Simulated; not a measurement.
Defect migration in bcc Nb: Nb vacancy, neutral cell. The step: a nearby Nb atom hops onto the vacant site; the atom moves 2.71 Å along (-0.47, -0.47, 0.48) of the unit cell; the moving atom starts with neighbours Nb at 2.83, 4 Nb at 2.87, Nb at 2.88, Nb at 2.94, 2 Nb at 3.22, Nb at 3.26, 3 Nb at 3.36 Å and ends with Nb at 2.83, 4 Nb at 2.87, Nb at 2.89, Nb at 2.94, 2 Nb at 3.21, Nb at 3.27, 3 Nb at 3.36 Å. DFT values are from the program (plane-wave PAW, 420 eV unless said) in a cell of 36 host sites, spin-restricted, static, with no finite-size correction. Barriers on the 2×2×3 mesh are not converged with k-points: under PBE the denser mesh changes the barrier by more than a tenth of an eV, so the r2SCAN value holds for its coarse mesh only and is no converged barrier for Nb. Forms of the defect that were not tried may lie lower. For the PBE band: the saddle point's order was not checked, and it lies on a symmetry element of the cell, where a band can be held.

```csv
Level,Forward barrier (eV),Cost of the band or of the saddle's single point
"CHGNet universal potential (has no charge state), its own band",0.45,-
"PBE, a 2×2×3 k-point mesh shifted by half a step, band relaxed",0.44,about 70 core-minutes (a rough figure)
"PBE, a 3×3×4 k-point mesh shifted by half a step, same geometries",0.60,very roughly 6 core-minutes
"r2SCAN at 500 eV, a 2×2×3 k-point mesh shifted by half a step, same geometries",___,around 6 core-minutes (rough)
```

**Question.** Complete the blanks.

**Answer.** 
- r2SCAN at 500 eV, a 2×2×3 k-point mesh shifted by half a step, same geometries, Forward barrier (eV): 0.41

The program is a quantum-chemistry and plane-wave code.
